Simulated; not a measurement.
The reference is BN in the h-BN type structure (space group P6_3/mmc, No. 194; a = 2.4998 Å, c = 6.4129 Å; layered, stacked along the Cartesian z axis).

Levels (PAW, earlier PAW set): PBEsol-D3(BJ) (420 eV, without spin-orbit coupling); HSE06 (420 eV, scalar-relativistic without spin-orbit coupling).

Its gap is 4.08 eV with PBEsol-D3(BJ) and 5.49 eV with HSE06.

Perturbation: hydrostatic tension (pressure −1 GPa).

With PBEsol-D3(BJ) the gap becomes 4.16 eV.

Problem. If the HSE06 correction stayed the same, what would the HSE06 gap be, and what does the HSE06 run give?

Solution. A rigid correction of +1.41 eV gives 5.57 eV. The HSE06 run gives 5.55 eV, so the two effects roughly add.

Single points use the geometry relaxed with PBEsol-D3(BJ). HSE06 was sampled on its mesh, a few special points and the semilocal edge points, so its gap is an upper bound. Load acts through the strain it causes; cell and atoms are relaxed under it. No phonon test of stability was made.
